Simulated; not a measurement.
BeS under load (space group R3m), PBEsol with spin-orbit coupling, rigid bands. Condition of this run: uniaxial stress along [111] of 1 GPa (compression positive) (the target of the relaxation). Band gap 2.85 eV, N_c = 1.95e19 cm⁻³ and N_v = 2.63e19 cm⁻³ at 300 K, conductivity masses of 0.367 mₑ (electrons) and 0.718 mₑ (holes). Take k_BT = 0.02585 eV.

Question: A film of it is 5 nm thick. Estimate the confinement energies in an infinite well.

Answer: ħ²π²/(2m t²) = 0.376 eV·nm²/(m/mₑ × t²) gives 41.0 meV for electrons and 20.9 meV for holes, so the gap would widen to about 2.91 eV. Finite barriers and nonparabolic bands lower this, and with several valleys or bands the heaviest mass along the normal sets the lowest level, not this average.

Question: What thermal injection velocity √(2k_BT/πm) limits a ballistic channel?

Answer: 8.88e6 cm/s for electrons and 6.35e6 cm/s for holes, a ratio of √(m_h/m_e) = 1.40, for dilute carriers.

Question: Find the intrinsic carrier density and the intrinsic Fermi level.

Answer: n_i = √(N_c N_v) exp(−E_g/2k_BT) = 2.26e19 × exp(−55.12) = 2.6e-5 cm⁻³. The level lies (k_BT/2) ln(N_v/N_c) = 4 meV from mid-gap (positive towards the conduction band). Each 0.1 eV added to the gap lowers n_i by a factor of 6.9.

Rigid bands with the computed gap; masses take one relaxation time for all states.
